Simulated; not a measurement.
Unnamed-code run on CoIr (R-3m, 2 atoms in the cell): self-consistent single point.

Level of theory: PBEsol, PAW files made with PBE (plane waves; the unnamed code).

The change in words: lattice scaled by 0.98. Reference geometry:
```
CELL_PARAMETERS angstrom
      1.32421     0.76453     4.16478
     -1.32421     0.76453     4.16478
      0.00000    -1.52907     4.16478
ATOMIC_POSITIONS crystal
  Co 0.00000 0.00000 0.00000
  Ir 0.50000 0.50000 0.50000
```
Moments meant for the start (each program seeds them in its own way; μB, in the order of the atoms Co Ir): 3.0 0.0.

Reference input (self-consistent single point, DFT, PBEsol, plane waves, PAW files made with PBE): kpoints.mp_grid.grid = 12 12 12; hamiltonian.xc = pbesol; hamiltonian.pseudopotentials = {kind: paw} (the program's default PAW files); magnetization.spin_polarized = true; scf.occupations.method = gaussian; scf.occupations.width = 0.136 eV. This run's input differs from it in these lines:

Unnamed-code input:
```diff
@@ -2,8 +2,8 @@
   lattice:
-    - [1.32421000, 0.76453300, 4.16477700]
-    - [-1.32421000, 0.76453300, 4.16477700]
-    - [0.00000000, -1.52906600, 4.16477700]
+    - [1.29772600, 0.74924200, 4.08148100]
+    - [-1.29772600, 0.74924200, 4.08148100]
+    - [0.00000000, -1.49848500, 4.08148100]
   atoms:
     - { symbol: Co, position_ang: [0.00000000, 0.00000000, 0.00000000], spin: 3.0 }
-    - { symbol: Ir, position_ang: [0.00000000, 0.00000000, 6.24716550] }
+    - { symbol: Ir, position_ang: [0.00000000, -0.00000050, 6.12222150] }
 kpoints:
```

The program printed (abridged):

```
SCF iter   1: F=—  HF=-16893.325024 eV  |F-HF|=—  |Δ(HF+E_count)|=         —  Δρ=1.34e-1 (↑1.34e-1 ↓6.50e-2)  dr2=1.34e0  dr2_m=1.99e0  M=1.778 μB ∫|m|=1.853 μB  β_m=0.30  ethr=3.10e-3  ⟨swp⟩=4.7  Hψ=32894  notcnv=0
Mixer restart at iter 1: flushing history
all-band conjugate gradients solve this SCF's bands
preconditioner: auto → none
   [... lines left out ...]
SCF iter  13: F=—  HF=-16893.309708 eV  |F-HF|=—  |Δ(HF+E_count)|=   8.20e-9  Δρ=1.76e-5 (↑8.66e-6 ↓1.76e-5)  dr2=1.87e-7  dr2_m=4.95e-9  M=1.272 μB ∫|m|=1.353 μB  β_m=0.57  ethr=1.61e-10  ⟨swp⟩=2.1  Hψ=10528  notcnv=0  defer=353
SCF iter  14: F=-16893.309708 eV  HF=-16893.309708 eV  |F-HF|=2.92e-8  |Δ(HF+E_count)|=   8.49e-9  Δρ=7.24e-6 (↑3.52e-6 ↓7.24e-6)  dr2=3.14e-8  dr2_m=8.35e-10  M=1.272 μB ∫|m|=1.353 μB  ethr=1.61e-10  ⟨swp⟩=5.2  Hψ=25306  notcnv=0
SCF 1 converged in 14 iterations: F = -16893.309708 eV  dr2 = 3.14e-8
Magnetization: 1.2717 μB (17.6359 up, 16.3641 down)
Absolute magnetization: 1.3531 μB (∫|ρ↑−ρ↓|, with the PAW one-centre terms)
Spin contamination: 0.0400 ħ² per cell (⟨S²⟩ above its minimum at these occupations)
Per-site moments (μB) at R_I (Å): [(1.1798933068750672, 1.0443729752077737), (0.12569650709846059, 1.0443729752077737)]
Free energy (F): -16893.309708 eV
Internal energy: -16893.286053 eV  (E = F + TS)
E sigma→0 (E₀):  -16893.297881 eV
Entropy (-TS):   -0.023655 eV (-11.828 meV/atom)
Fermi energy:    23.833365 eV
--- Forces (eV/Å), atoms counted from 1 ---
  atom   1  Co    -0.00000000     0.00000000     0.00000000
  atom   2  Ir     0.00000000     0.00000000    -0.00000000
--- Stress (GPa, compression-positive) ---
       14.385715       0.000000      -0.000000
        0.000000      14.385715       0.000000
       -0.000000       0.000000      12.560218
  P = ⅓ Tr σ = 13.7772 GPa (137.772 kbar)
  The stress holds the Pulay correction. Without it, at fixed plane waves, as pw.x and ABINIT print it: P = 13.6569 GPa
```

The run converged in 14 iterations. Against the reference run the free energy rises by 17.5 meV/atom, the pressure goes from -5.06 to 13.78 GPa and the size of the net moment goes from 0.78 to 0.64 μB/atom.

The starting cell comes from a database of computed structures (which also holds hypothetical and non-ambient phases and stackings), without a prior relaxation at this level. For this run, on top of that: lattice scaled by 0.98. With one magnetic atom in the cell only a parallel order is possible. With a pressure of about 14 GPa the cell is away from its equilibrium volume at this level. The unnamed code's pressure includes its estimate of the finite-basis (Pulay) stress.
